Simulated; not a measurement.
Terminations of the (100) face of zinc-blende HgTe against the chemical potential of Te. Δμ(Te) runs from -0.35 eV (Hg-rich) to 0 (Te-rich), a span set by the bulk's formation energy; reservoirs: rhombohedral mercury, trigonal Te. Values are surface energies in J/m², without vibrational terms. Labels give the top and bottom planes. Both slabs are relaxed in 1×1 cells, so reconstructions that need a larger cell, such as dimer rows or ordered vacancies, are left out, and they may lie lower. The Te-terminated slab is spin-polarised and holds 0.67 μB per cell; the Hg-terminated one was run without spin.

Computed with PBE (plane waves to 420 eV, PAW).

```json
[
 {"Δμ(Te) (eV)": "-0.35", "Te / Te (excess 1 Te)": "0.76", "Hg / Hg (excess 1 Hg)": "0.67"},
 {"Δμ(Te) (eV)": "-0.28", "Te / Te (excess 1 Te)": "0.74", "Hg / Hg (excess 1 Hg)": "0.70"},
 {"Δμ(Te) (eV)": "-0.21", "Te / Te (excess 1 Te)": "0.71", "Hg / Hg (excess 1 Hg)": "0.72"},
 {"Δμ(Te) (eV)": "-0.14", "Te / Te (excess 1 Te)": "0.68", "Hg / Hg (excess 1 Hg)": "0.75"},
 {"Δμ(Te) (eV)": "-0.07", "Te / Te (excess 1 Te)": "0.66", "Hg / Hg (excess 1 Hg)": "0.77"},
 {"Δμ(Te) (eV)": "0.00", "Te / Te (excess 1 Te)": "0.63", "Hg / Hg (excess 1 Hg)": "0.80"}
]
```
